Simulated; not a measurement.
```xyz
72
Lattice="10.3060 -0.0169 -0.0073 -5.1676 8.9230 0.0045 -0.0079 0.0010 11.1272" Properties=species:S:1:pos:R:3 pbc="T T T"
Zn    -0.0052     1.7966    -0.1440
Zn    -0.0254     1.9834     5.5307
Zn    -1.8465     4.8812     0.2924
Zn    -1.7838     4.8940     5.5409
Zn    -3.6287     8.0161    -0.2853
Zn    -3.2981     8.0609     5.6419
Zn     3.1776     1.8444     0.2124
Zn     3.4665     2.0106     5.5424
Zn     1.7107     5.1828     0.2287
Zn     1.7474     4.9205     5.5585
Zn     0.1791     7.7622    -0.0740
Zn    -0.0110     7.9641     5.4727
Zn     7.0647     2.0514     0.0379
Zn     6.8345     1.9987     5.3666
Zn     5.3097     5.0584     0.0365
Zn     5.1794     4.7029     5.6726
Zn     3.4233     7.8803    -0.3954
Zn     3.2319     8.0642     5.7261
Zn     1.8831     1.0709     3.0473
Zn     1.7232     1.0343     8.2408
Zn     0.0076     4.1624     2.9487
Zn    -0.0232     3.9834     8.0478
Zn    -1.7895     6.7368     3.0428
Zn    -1.7140     6.9110     7.9812
Zn     5.1513     1.1816     2.7925
Zn     4.9433     0.8690     8.1604
Zn     3.4549     3.9733     2.8106
Zn     3.4133     3.9546     8.1619
Zn     1.7932     6.7532     3.1011
Zn     1.6573     6.8821     8.2298
Zn     8.4035     1.0249     2.9196
Zn     8.7617     0.9305     8.3246
Zn     6.8218     3.9425     2.8103
Zn     6.9045     4.1838     8.5058
Zn     5.1253     6.7060     2.7395
Zn     5.1537     6.9020     8.1838
S      0.0079     2.0417     2.1635
O      0.0415     1.9713     7.5625
O     -1.7709     4.8950     2.2926
O     -1.7535     4.9496     7.5261
S     -3.4137     7.9450     2.0350
O     -3.4391     7.9901     7.6424
O      3.4339     2.0471     2.2296
O      3.3727     1.9885     7.5522
O      1.7478     4.9445     2.2690
O      1.7224     4.9453     7.5468
S      0.0113     7.8664     2.2332
O     -0.0170     7.8962     7.4991
O      6.8538     2.0524     2.1335
S      6.8699     2.0337     7.6384
O      5.1689     4.8410     2.0918
O      5.1660     4.9279     7.6828
S      3.3687     7.8808     1.9313
O      3.4086     7.9078     7.7394
O      1.7626     1.0571     5.0209
O      1.6533     0.9856    10.2933
O     -0.0100     3.9967     4.9762
S     -0.0302     3.9851    10.3693
O     -1.7151     6.9138     5.0389
S     -1.7785     6.8619    10.2715
O      5.1226     1.0243     4.8433
S      5.1336     1.0080    10.4606
O      3.4364     3.9299     4.8923
S      3.4225     3.9808    10.4735
O      1.6853     6.9193     5.0677
O      1.7474     6.8983    10.2616
O      8.5347     1.0059     4.9204
O      8.6129     0.9423    10.3450
O      6.8543     3.9368     4.8227
O      6.8856     3.9886    10.5490
S      5.1048     6.9087     5.0144
O      5.1162     6.9137    10.2429
```

The mixing enthalpy is taken against the end members in the wurtzite type (which need not be the stable form of ZnS), relaxed in the same cell and mesh.

Calculation: PBE (plane waves to 420 eV, PAW). Spin–orbit coupling is left out; PBE gaps are too small against experiment. Its k-point mesh 2×2×2, Fermi–Dirac width 0.01 eV.

Problem. Give the composition and order of this alloy cell, and its volume, bond lengths, mixing enthalpy and gap.

Solution. A 72-atom cell of Zn(O,S) started in the wurtzite structure, site fractions O 0.722, S 0.278, short-range order -0.02 among the nearest mixed sites of the first mixed sublattice (0 is random, a negative value favours unlike neighbours), space group P1 at the end.
* **volume per atom**: 14.20 Å³
* **O–Zn bonds (within 1.22 times the sum of covalent radii)**: 2.034 Å on average, from 1.964 to 2.106 (104)
* **S–Zn bonds (within 1.22 times the sum of covalent radii)**: 2.293 Å on average, from 2.255 to 2.331 (40)
* **mixing enthalpy per site of the mixed sublattice**: 143 meV
* **departure of the mean lattice parameter from Vegard's line**: under 0.15 %, inside the noise of the relaxations
* **PBE gap over the mesh and listed points off it**: 0.36 eV
* **gap bowing from this cell (PBE)**: 3.8 eV
